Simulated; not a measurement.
An input (r2SCAN, scalar-relativistic without spin-orbit coupling, earlier PAW set):

Input:
```yaml
crystal:
  lattice:
    - [0, 2.1826634505, 2.1826634505]
    - [2.1826634505, 0, 2.1826634505]
    - [2.1826634505, 2.1826634505, 0]
  atoms:
    - { symbol: C, position: [0, 0, 0] }
    - { symbol: W, position: [0.5, 0.5, 0.5] }
basis: { ecutwfc: 500, ecutrho_ratio: 4, xc_grid: 4, fft_grid_basis: typed }
kpoints: { mp_grid: { grid: [18, 18, 18] } }
hamiltonian:
  xc: r2scan
  dispersion: none
  pseudopotentials: { paw: { folder: ./paw }, kind: paw }
scf: { occupations: { method: fermi_dirac, width: 0.05 }, convergence: { dr2_threshold: 0.0000000002 } }
output: { forces: true, stress: true }
checkpoint: { write: state.ck, write_every: 1000 }
```

Problem. Which symmetry and how many k-points will the program report, and about how many plane waves at Γ?

Solution. Space group Fm-3m (ITA 225) with 48 operations, k-points 195 of 5832, and 531 plane waves at Γ.

Whether these cells are dynamically stable was not tested. All final runs are without spin polarisation. The cell was made from TaC by this change: Ta → W; the result is a model cell, its experimental status unchecked.
